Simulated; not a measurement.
W: element substitutions

Start from W in the bcc (W type) structure (space group Im-3m, No. 229; a = 3.154 Å).

Each row replaces one element on all its sites; cell and atoms are relaxed.

Method: PBEsol, PAW, 420 eV (scalar-relativistic without spin-orbit coupling), earlier PAW set.

| change | density | shortest interatomic distance |
|---|---|---|
| base | 19.45 g/cm³ | 2.732 Å |
| W → Ir | 21.92 g/cm³ | 2.664 Å |
| W → Ta | … | … |
| W → Pb | … | 3.391 Å |

Question: Some entries are withheld; estimate them.

Answer: 
- W → Ta, density: 17.00 g/cm³
- W → Ta, shortest interatomic distance: 2.842 Å
- W → Pb, density: 11.46 g/cm³

Stability against distortions was not tested. As relaxed here, Ir is a hypothetical phase, not in the database extracts checked. For Pb in this form, whether it has been made was not checked. The final runs are not spin-polarised. Ir has a high density of states at the Fermi level and may be magnetic at this level. This is not the structure that Pb has at room temperature and ambient pressure.
